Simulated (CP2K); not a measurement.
Band structure of a sheet of SnS2 (3 atoms in the cell).

```xyz
3
Lattice="3.6114 0.0000 0.0000 -1.8057 3.1276 0.0000 0.0000 0.0000 16.9363" Properties=species:S:1:pos:R:3 pbc="T T T"
Sn     0.0052     0.0409     8.4857
S      0.0140     2.0793     9.9345
S      1.7865     1.0074     6.9843
```

Method of the run: PBE, GPW, DZVP-MOLOPT-PBE-GTH basis, GTH-PBE potentials (POTENTIAL_UZH) (CP2K).

Settings: CUTOFF = 500 Ry; REL_CUTOFF = 50 Ry; SMEAR/METHOD = FERMI_DIRAC; ELECTRONIC_TEMPERATURE = 1578.21 K; KPOINTS/SCHEME = MONKHORST-PACK 9 9 1; XC_FUNCTIONAL = PBE; Sn/BASIS_SET = DZVP-MOLOPT-PBE-GTH-q14; Sn/POTENTIAL = GTH-PBE-q14; S/BASIS_SET = DZVP-MOLOPT-PBE-GTH-q6; S/POTENTIAL = GTH-PBE-q6; METHOD = GPW; EPS_DEFAULT = 1e-10; EXTRAPOLATION = USE_GUESS; NGRIDS = 5.

The starting cell was generated: these elements placed on a structure prototype, without a prior relaxation; it need not be a known phase or ordering of this composition. Its atoms were displaced at random. Values carry the incompleteness of an atom-centred basis.

**Question.** Predict the gap along the standard path and the places of the band edges.

**Answer.** The gap along the path is 1.42 eV, from a point between Γ and M to M; the smallest direct gap on it is 1.73 eV.

Levels in eV from the top of the valence band on the SCF mesh, bands 10 to 14:
```
point     10     11     12     13    14
-----  -----  -----  -----  -----  ----
Γ      -0.69  -0.60  -0.13  -0.03  2.40
M      -2.44  -2.32  -0.59  -0.31  1.42
K      -3.76  -3.43  -0.82  -0.76  2.52
```

Higher empty bands are left out: an atom-centred basis made for the valence describes them poorly.
